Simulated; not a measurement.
The parent structure is MoTe₂ in the 2H-MoS2 type structure (space group P6_3/mmc, No. 194; a = 3.542 Å, c = 14.182 Å; layered, stacked along the Cartesian z axis).

Computed with r2SCAN+rVV10 (PAW, no spin-orbit coupling).

Before the change:

- Valence-band top at Γ: 0.00, -0.50, -0.98 eV
- Smallest direct gap: 1.08 eV
- Shortest interatomic distance: 272.1 pm

The change: Se takes the place of Te on all its sites; the structure is relaxed again.

Q: How does this affect the valence-band top at Γ?

A: The valence-band top at Γ (three highest levels, from the VBM) goes from 0.00, -0.50, -0.98 eV to 0.00, -0.98, -1.03 eV.

Q: What happens to the smallest direct gap?

A: The smallest direct gap increases by 0.41 eV, from 1.08 eV to 1.49 eV.

Q: Predict the new shortest interatomic distance.

A: The shortest interatomic distance drops by 19.3 pm to 252.8 pm.

Spin-orbit coupling, missing from the scalar runs, can matter with Te. No phonon test of stability was made.
